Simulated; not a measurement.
Take HgSe in the zinc blende structure (space group F-43m, No. 216) as the base.

```yaml
crystal:
  lattice:
    - [0.00000, 3.12980, 3.12980]
    - [3.12980, 0.00000, 3.12980]
    - [3.12980, 3.12980, 0.00000]
  atoms:
    - { symbol: Se, position: [0.75000, 0.75000, 0.75000] }
    - { symbol: Hg, position: [0.00000, 0.00000, 0.00000] }
```

Cartesian axes are those of the cell as printed.

The values are results of PBE (plane waves to 420 eV, PAW, without spin-orbit coupling), earlier PAW set, not measurements.

For the base:

| Quantity | Value |
|---|---|
| Shortest interatomic distance | 271.0 pm |
| Band gap | zero |

One thing is altered: uniaxial stress, 1 GPa tension along z; all other stress components relax to zero.

Question: How does this affect the shortest interatomic distance, energy relative to the base and band gap?

Answer: The shortest interatomic distance goes up by 0.81 pm, from 271.0 pm to 271.9 pm; the energy increases by 3.9 meV/atom; the band gap stays zero.

Spin-orbit coupling, missing from the scalar runs, can matter with Hg. Load acts through the strain it causes; cell and atoms are relaxed under it. Stability under load was not tested beyond the relaxation. All final runs are without spin polarisation. A zero or small gap of HgSe can be the functional's error rather than a property of the material.

The program is a quantum-chemistry and plane-wave code.
